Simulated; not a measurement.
The parent structure is TiAl (space group P4/mmm, No. 123; a = 2.8127 Å, c = 4.0616 Å; relaxed with 0.1 eV smearing). Axes: x, y, z lie along a, b, c of the conventional cell.

Level of theory: Kohn–Sham DFT with the r2SCAN functional, run with PAW and 500 eV plane waves, scalar-relativistic without spin-orbit coupling.

Strains are applied to the cell with its other strains held at zero, and any free atomic positions relax.

One change was made to it. Results:

The compressive stress along x rises from zero to 2.2 GPa; the energy rises by 1.1 meV/atom.

**Question.** Which of these changes matches the shifts?
A) uniaxial strain ε_xx = −0.50 %
B) uniaxial strain ε_xx = −2.50 %
C) uniaxial strain ε_xx = −1.00 %

**Answer.** C, uniaxial strain ε_xx = −1.00 %. For comparison, the compressive stress along x in the other runs: uniaxial strain ε_xx = −0.50 % gives 1.1 GPa; uniaxial strain ε_xx = −2.50 % gives 5.9 GPa.

Whether these cells are dynamically stable was not tested. The final runs are not spin-polarised.
